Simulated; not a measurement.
Functionals compared on the (111)A surface of zinc-blende InP, In-terminated, OH on every top atom (bottom of the slab: 3 H on 4 bottom sites), in the program (plane waves, PAW). The structure was relaxed with PBE; the other rows are single points on it. Cutoff 420 eV (500 eV for r2SCAN).

Set-up: 43 atoms, 15.3 Å thick at the start with caps and adatoms; mesh 3x3x1; 0.025 eV smearing; dipole correction on; 8 atoms held, the rest relaxed; no symmetry held; spin-polarised, no spin-orbit, no U. The slab shows no gap on its mesh. The starting moment vanished. It is one candidate, not shown to be the stable structure of the face. These notes are the PBE run's. r2SCAN: The program's check for a lower electronic state was not made.

```json
[
 {"functional": "PBE", "work function of the top face (eV)": "6.77", "rough cost of the single point": "–"},
 {"functional": "r2SCAN", "work function of the top face (eV)": "…", "rough cost of the single point": "about 15 core-minutes (a rough figure)"}
]
```

**Question.** What belongs in the gaps?

**Answer.** 
- r2SCAN, work function of the top face (eV): 7.11

The program is a first-principles code.
